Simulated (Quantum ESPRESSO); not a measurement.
Output of a Quantum ESPRESSO run (abridged):

```
     G-vector sticks info
     --------------------
     sticks:   dense  smooth     PW     G-vecs:    dense   smooth      PW
     Sum        1617     805    241                49029    17269    2801

     bravais-lattice index     =            1
     lattice parameter (alat)  =       7.1297  a.u.
     unit-cell volume          =     362.4257 (a.u.)^3
     number of atoms/cell      =            5
     number of atomic types    =            3
     number of electrons       =        72.00
     number of Kohn-Sham states=           43
     kinetic-energy cutoff     =      50.0000  Ry
     charge density cutoff     =     400.0000  Ry
     scf convergence threshold =      1.0E-10
     mixing beta               =       0.3000
     number of iterations used =            8  plain     mixing
     Exchange-correlation= SLA  PW   PSX  PSC
                           (   1   4  10   8   0   0   0)

     crystal axes: (cart. coord. in units of alat)
               a(1) = (   1.000000   0.000000   0.000000 )
               a(2) = (   0.000000   1.000000   0.000000 )
               a(3) = (   0.000000   0.000000   1.000000 )

     reciprocal axes: (cart. coord. in units 2 pi/alat)
               b(1) = (  1.000000  0.000000  0.000000 )
               b(2) = (  0.000000  1.000000  0.000000 )
               b(3) = (  0.000000  0.000000  1.000000 )

     ./zn_pbesol_v1.uspp.F.UPF
     Pseudo is Ultrasoft, Zval = 20.0
     Using radial grid of  943 points,  6 beta functions with:
     Q(r) pseudized with  8 coefficients,  rinner =    1.100   1.100   1.100
                                                       1.100   1.100

     ./fe_pbesol_v1.5.uspp.F.UPF
     Pseudo is Ultrasoft + core correction, Zval = 16.0
     Using radial grid of  861 points,  6 beta functions with:
     Q(r) pseudized with  8 coefficients,  rinner =    1.000   1.000   1.000
                                                       1.000   1.000

   [... lines left out ...]
     atomic species   magnetization
     Zn              0.000
     Fe              0.250
     C               0.000

     48 Sym. Ops., with inversion, found

   Cartesian axes

     site n.     atom                  positions (alat units)
         1        Zn     tau(   1) = (   0.0000000   0.0000000   0.0000000  )
         2        Fe     tau(   2) = (   0.5000000   0.0000000   0.5000000  )
         3        Fe     tau(   3) = (   0.0000000   0.5000000   0.5000000  )
         4        Fe     tau(   4) = (   0.5000000   0.5000000   0.0000000  )
         5        C      tau(   5) = (   0.5000000   0.5000000   0.5000000  )

     number of k points=    20  Fermi-Dirac smearing, width (Ry)=  0.0100
                       cart. coord. in units 2pi/alat
        k(    1) = (   0.0000000   0.0000000   0.0000000), wk =   0.0029155
        k(    2) = (   0.0000000   0.0000000   0.1428571), wk =   0.0174927
        k(    3) = (   0.0000000   0.0000000   0.2857143), wk =   0.0174927
   [... 17 lines left out ...]

     Dense  grid:    49029 G-vectors     FFT dimensions: (  45,  45,  45)

     Smooth grid:    17269 G-vectors     FFT dimensions: (  36,  36,  36)

     Initial potential from superposition of free atoms

     starting charge      68.9998, renormalised to      72.0000
     Self-consistent Calculation

     iteration #  1     ecut=    50.00 Ry     beta= 0.30
     Davidson diagonalization with overlap
     ethr =  1.00E-02,  avg # of iterations =  2.8

     total energy              =   -1182.50580275 Ry
     estimated scf accuracy    <      98.69690569 Ry

     total magnetization       =     2.39 Bohr mag/cell
     absolute magnetization    =     2.71 Bohr mag/cell

     iteration #  2     ecut=    50.00 Ry     beta= 0.30
     Davidson diagonalization with overlap
     ethr =  1.00E-02,  avg # of iterations =  4.3

     total energy              =   -1220.11213886 Ry
     estimated scf accuracy    <      76.87106591 Ry

     total magnetization       =     2.87 Bohr mag/cell
     absolute magnetization    =     3.12 Bohr mag/cell

     iteration #  3     ecut=    50.00 Ry     beta= 0.30
     Davidson diagonalization with overlap
     ethr =  1.00E-02,  avg # of iterations =  4.3

     total energy              =   -1224.21747565 Ry
     estimated scf accuracy    <       9.03049872 Ry

     total magnetization       =     6.27 Bohr mag/cell
     absolute magnetization    =     6.89 Bohr mag/cell

   [... 19 blocks of this kind left out ...]

     iteration # 23     ecut=    50.00 Ry     beta= 0.30
     Davidson diagonalization with overlap
     ethr =  4.30E-12,  avg # of iterations =  2.6

     total energy              =   -1223.32887063 Ry
     estimated scf accuracy    <          8.1E-10 Ry

     total magnetization       =     4.28 Bohr mag/cell
     absolute magnetization    =     5.00 Bohr mag/cell

     iteration # 24     ecut=    50.00 Ry     beta= 0.30
     Davidson diagonalization with overlap
     ethr =  1.13E-12,  avg # of iterations =  2.2

     Magnetic moment per site  (integrated on atomic sphere of radius R)
     atom   1 (R=0.292)  charge= 18.7989  magn= -0.0626
     atom   2 (R=0.206)  charge= 12.9616  magn=  1.4001
     atom   3 (R=0.206)  charge= 12.9616  magn=  1.4001
     atom   4 (R=0.206)  charge= 12.9616  magn=  1.4001
     atom   5 (R=0.206)  charge=  2.9365  magn= -0.1289
     End of self-consistent calculation

 ------ SPIN UP ------------

          k = 0.0000 0.0000 0.0000 (  2109 PWs)   bands (ev):

  -108.8327 -71.0171 -70.9782 -70.9782 -63.1439 -63.1439 -63.1439 -37.2900
   -37.2900 -37.2900 -37.1829 -37.1829 -37.1829 -37.1189 -37.1189 -37.1189
     2.9516   9.2086   9.5605   9.5605   9.7328   9.7328   9.7328  13.0847
    13.0847  13.0847  13.4660  13.4660  13.4660  13.7351  13.7351  15.1784
    15.1784  15.1784  15.3717  15.3717  16.2801  16.3413  16.3413  16.3413
    20.3884  21.1808  21.1808

          k = 0.0000 0.0000 0.1429 (  2148 PWs)   bands (ev):

  -108.8327 -71.0154 -70.9799 -70.9782 -63.1442 -63.1440 -63.1440 -37.2853
   -37.2853 -37.2819 -37.1842 -37.1842 -37.1832 -37.1276 -37.1224 -37.1224
     3.0986   9.3054   9.5858   9.6153   9.7382   9.7382   9.7448  12.5954
    12.8721  12.8721  13.0980  13.5224  13.5224  13.7179  13.8369  15.1405
    15.1845  15.1845  15.3704  15.5017  16.1898  16.3415  16.5114  16.5114
    20.2178  21.0340  21.3803

   [... 18 blocks of this kind left out ...]

 ------ SPIN DOWN ----------

          k = 0.0000 0.0000 0.0000 (  2109 PWs)   bands (ev):

  -108.8028 -69.1559 -69.1138 -69.1138 -63.1178 -63.1178 -63.1178 -35.7593
   -35.7593 -35.7593 -35.2099 -35.2099 -35.2099 -35.1982 -35.1982 -35.1982
     2.9392   9.3935   9.5933   9.5933   9.7799   9.7799   9.7799  13.3994
    13.3994  13.3994  14.2566  14.2566  14.2566  14.8127  14.8127  16.7127
    16.7127  17.0472  17.0472  17.0472  17.9498  17.9498  17.9498  17.9835
    21.0829  21.0829  21.0829

          k = 0.0000 0.0000 0.1429 (  2148 PWs)   bands (ev):

  -108.8028 -69.1540 -69.1157 -69.1138 -63.1180 -63.1178 -63.1178 -35.7579
   -35.7579 -35.7566 -35.2134 -35.2101 -35.2101 -35.1994 -35.1994 -35.1985
     3.0840   9.4539   9.6142   9.6610   9.7783   9.7783   9.7888  12.7189
    13.2074  13.2074  14.2752  14.4019  14.4019  14.7365  14.9373  16.7024
    16.7116  16.9727  16.9727  17.0013  17.8756  17.9501  18.0126  18.0126
    20.6008  21.3888  21.3888

   [... 18 blocks of this kind left out ...]

     the Fermi energy is    16.6511 ev

!    total energy              =   -1223.32887063 Ry
     estimated scf accuracy    <          2.8E-11 Ry
     smearing contrib. (-TS)   =      -0.01950126 Ry
     internal energy E=F+TS    =   -1223.30936937 Ry

     The total energy is F=E-TS. E is the sum of the following terms:
     one-electron contribution =    -706.76606518 Ry
     hartree contribution      =     392.26697941 Ry
     xc contribution           =    -132.10438837 Ry
     ewald contribution        =    -776.70589522 Ry

     total magnetization       =     4.28 Bohr mag/cell
     absolute magnetization    =     5.00 Bohr mag/cell

     convergence has been achieved in  24 iterations

     Forces acting on atoms (cartesian axes, Ry/au):

     atom    1 type  1   force =     0.00000000    0.00000000    0.00000000
   [... zero for the other atoms too ...]

     Total force =     0.000000     Total SCF correction =     0.000000

          total   stress  (Ry/bohr**3)                   (kbar)     P=      -86.83
  -0.00059025   0.00000000   0.00000000          -86.83        0.00        0.00
   0.00000000  -0.00059025   0.00000000            0.00      -86.83        0.00
   0.00000000   0.00000000  -0.00059025            0.00        0.00      -86.83

   JOB DONE.
```

Q: Reconstruct the input of this run.

A: Other spellings and defaults could give the same log, and not every line can be read from it. The input that was run (DFT, PBEsol, plane waves, GBRV 1.5 ultrasoft (PBESOL) pseudopotentials):

```fortran
&CONTROL
  calculation = 'scf',
  prefix = 'scf',
  outdir = './work',
  pseudo_dir = './',
  tprnfor = .true.,
  tstress = .true.,
/
&SYSTEM
  ibrav = 1,
  A = 3.7728900000,
  nat = 5,
  ntyp = 3,
  ecutwfc = 50,
  ecutrho = 400,
  occupations = 'smearing',
  smearing = 'fermi-dirac',
  degauss = 0.0099958,
  nspin = 2,
  starting_magnetization(2) = 0.250,
/
&ELECTRONS
  conv_thr = 1.0d-10,
  mixing_beta = 0.3,
/
ATOMIC_SPECIES
Zn    65.3800  zn_pbesol_v1.uspp.F.UPF
Fe    55.8450  fe_pbesol_v1.5.uspp.F.UPF
C     12.0110  c_pbesol_v1.2.uspp.F.UPF
ATOMIC_POSITIONS {angstrom}
Zn    0.0000000000    0.0000000000    0.0000000000
Fe    1.8864450000    0.0000000000    1.8864450000
Fe    0.0000000000    1.8864450000    1.8864450000
Fe    1.8864450000    1.8864450000    0.0000000000
C     1.8864450000    1.8864450000    1.8864450000
K_POINTS {automatic}
7 7 7  0 0 0
```

The starting cell comes from a database of computed structures (which also holds hypothetical and non-ambient phases and stackings), without a prior relaxation at this level. The magnetic order is the one reached from the typed start; others were not searched systematically. With a pressure of about -9 GPa the cell is away from its equilibrium volume at this level.
